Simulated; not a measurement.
Results of PBEsol (PAW) for rutile ZnF2.

Settings: plane-wave cutoff 520 eV, 8×8×12 k mesh (along the axes of the cell as run), Fermi–Dirac smearing 0.01 eV, scalar-relativistic PAW data made under PBE.

Cell (relaxed at this level):

```cif
data_F4Zn2
_chemical_formula_sum 'Zn2 F4'
_space_group_name_H-M_alt 'P42/mnm'
_space_group_IT_number 136
_space_group_name_Hall '-P 4n 2n'
_cell_length_a 4.71770
_cell_length_b 4.71770
_cell_length_c 3.12782
_cell_angle_alpha 90.000
_cell_angle_beta 90.000
_cell_angle_gamma 90.000
loop_
_atom_site_label
_atom_site_type_symbol
_atom_site_symmetry_multiplicity
_atom_site_Wyckoff_symbol
_atom_site_fract_x
_atom_site_fract_y
_atom_site_fract_z
_atom_site_occupancy
Zn1 Zn 2 a 0.00000 0.00000 0.00000 1
F1 F 4 f 0.30385 0.30385 0.00000 1
```

Question: Estimate the bulk modulus, band gap and pressure derivative B′ of the bulk modulus that the calculation returns.

Answer: 
- bulk modulus: 108 GPa
- band gap: 3.46 eV (direct)
- pressure derivative B′ of the bulk modulus: 5.8

Measured, for comparison: band gap 7.5 ± 0.5 eV (temperature not stated, midpoint of the printed range; as tabulated in Kurzydłowski et al. (2020), arXiv:1912.01850). Computed (rounded) less measured: band gap not scored (a reference that its source doubts or gives as a wide range).

Note: the bulk modulus comes from volumes at which shape and atoms were relaxed.

Static lattice: no zero-point or thermal effects.

Computing time: around 7 core-minutes (rough).
